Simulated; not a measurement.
A structure of GaN-ML on WS2 (WS2 trigonal-prismatic (1H); facing Ga atop S, held by symmetry; GaN-ML a predicted or substrate-bound sheet, here free; layers strained to one cell) off equilibrium:

```
CELL_PARAMETERS angstrom
      3.15936     0.00000     0.00000
     -1.57968     2.73608     0.00000
      0.00000     0.00000    24.49000
ATOMIC_POSITIONS crystal
  S  0.66667 0.33333 0.36750
  W  0.33333 0.66667 0.43160
  S  0.66667 0.33333 0.49571
  Ga 0.66667 0.33333 0.63250
  N  0.00000 0.00000 0.63250
```

These are PBE+D3(BJ) (plane waves to 420 eV, PAW) values and carry that method's errors. Scalar-relativistic, without spin–orbit coupling. Its k-point mesh 12×12×1, Fermi–Dirac width 0.01 eV. A dipole correction is on.

**Question.** What forces act on the atoms (eV/Å, in the order given)?

**Answer.** 
```json
[
 {"atom": "S1", "Fx": "0.000", "Fy": "0.000", "Fz": "-0.121"},
 {"atom": "W2", "Fx": "0.000", "Fy": "0.000", "Fz": "0.074"},
 {"atom": "S3", "Fx": "0.000", "Fy": "0.000", "Fz": "0.130"},
 {"atom": "Ga4", "Fx": "0.000", "Fy": "0.000", "Fz": "-0.105"},
 {"atom": "N5", "Fx": "0.000", "Fy": "0.000", "Fz": "0.023"}
]
```
